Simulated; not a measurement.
Consider the surface energy of the Pt(111) slab, the mean of its two faces. Reaction: 18 Pt (fcc) → cell A.

A: a slab of Pt (fcc, Fm-3m) cut along (111), 18 atoms, hexagonal cell of 2.81 Å (6.8 Å²), symmetry P-3m1, 39.0 Å thick under 16 Å of vacuum, in-plane vectors held at the crystal's; planes from bottom to top: Pt × 18; all atoms within 0.5 Å of the crystal's sites, so no reconstruction; spin state with PBE: run without spin.

Setting: static, neutral cells (PAW) whose structures rest at the PBE level. The program runs with its PAW set soft_1. Other levels take these structures. The lattices are those relaxed with PBE, so at other levels the solids can be strained, which adds to the spread. A dispersion term (D3(BJ), or D4 for r2SCAN) was computed beside these levels and is taken off wherever the name lacks it. Spin-orbit coupling is left out.

Measured surface energy, not of this face alone: 2.49 J/m² (liquid surface tension extrapolated to 0 K by a phenomenological method; average over faces; as tabulated in Patra and co-workers, 2017, arXiv:1702.08515). It is no value for one ideal face, so it sets the scale and ranks no level.

**Question.** What do the levels (PBE, LDA, PBEsol, RPBE, r2SCAN) give beside the measured value?

**Answer.** 
| Level | computed (J/m²) | computed less measured |
|---|---|---|
| PBE | 1.52 | -0.97 |
| LDA | 2.14 | -0.35 |
| PBEsol | 1.94 | -0.55 |
| RPBE | 1.27 | -1.22 |
| r2SCAN | 1.76 | -0.73 |

The levels span 0.87 J/m², from RPBE (1.27) to LDA (2.14).
